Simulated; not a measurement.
CdSe in the zinc blende type, held in plane at the (001) lattices named and relaxed along the normal at PBE; compressive side. Left out are strains over 5 %, unequal in-plane strains and gaps under 0.1 eV.

The numbers are results of PBE (plane waves to 420 eV, PAW), not measurements. Spin–orbit coupling is left out; PBE gaps are too small against experiment.

```
in-plane lattice of  in-plane strain (%)  PBE gap (eV)
-------------------  -------------------  ------------
InP -1 %                          -4.760          0.40
CdS                               -4.360          0.41
InP                               -3.800          0.43
CdS +1 %                          -3.400          0.44
MgSe                              -3.240          0.44
CdSe -3 %                         -2.990          0.45
CdSe -2 %                         -1.990          0.47
CdSe -1 %                        -0.9900          0.48
```

### Question
Does y = a + b x describe these rows, with x the second column and y the third?

### Answer
Only roughly: the gap shrinks as the compression grows, from 0.48 eV at -0.9900 % to 0.40 eV at -4.760 %, so b is positive, but the fall steepens. The gap goes from 0.48 to 0.47 eV between -0.9900 and -1.990 %, and from 0.43 to 0.40 eV between -3.800 and -4.760 %. A straight line misses this bend.
